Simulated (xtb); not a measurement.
xtb 6.7.1, GFN2-xTB: V(NtBu)(OMe)(NH2)2 (C[O][V]([NH2])([NH2])=[N]C(C)(C)C), 26 atoms. The geometry is a generated start, not checked to be a minimum at this level.

```
Quantity                  Result
-----------------  -------------
run flags                 --grad
method                  GFN2-xTB
--acc                1 (default)
--etemp (K)        300 (default)
basis functions               62
valence electrons             62
```

```xyz
26

V      0.7218     1.2447    -0.5074
N     -0.1677     0.2606     0.3721
C     -0.8748    -0.8241     0.9204
C      0.1341    -1.9049     1.3532
C     -1.6921    -0.3500     2.1354
C     -1.8181    -1.3916    -0.1582
H     -0.3811    -2.7647     1.7743
H      0.7182    -2.2175     0.4881
H      0.8112    -1.4899     2.0970
H     -2.2334    -1.1805     2.5810
H     -1.0232     0.0832     2.8745
H     -2.3991     0.4145     1.8211
H     -2.3727    -2.2444     0.2261
H     -2.5160    -0.6170    -0.4709
H     -1.2303    -1.6986    -1.0228
O      1.4942     0.7015    -1.8497
C      2.0243     0.0064    -2.8926
H      3.0056    -0.4154    -2.6215
H      1.3653    -0.8245    -3.1931
H      2.1649     0.6645    -3.7656
N     -0.4715     2.5164    -0.8904
H     -0.1891     3.2796    -1.5002
H     -1.4462     2.6388    -0.6371
N      1.8667     1.8617     0.7194
H      2.5401     2.5688     0.4344
H      1.9692     1.6827     1.7126
```

Charge 0 and multiplicity 1 are set for this test and not shown to be the ground state.

One run each on 1 thread. Values of broydamp tried: 0.02, 0.05, 0.1, 0.2, 0.4 (default), 0.6, 0.8, 1.

**Question.** Which value of broydamp needs the fewest SCC iterations, and what happens away from it?

**Answer.** Fewest SCC iterations, within one of each other: 0.1 with 19, 0.2 with 19. The count rises to 45 at 0.02. All converge to one solution.

```tsv
broydamp	SCC iterations	end
0.02	45	same solution
0.05	26	same solution
0.1	19	same solution
0.2	19	same solution
0.4 (default)	21	same solution
0.6	22	same solution
0.8	22	same solution
1	29	same solution
```
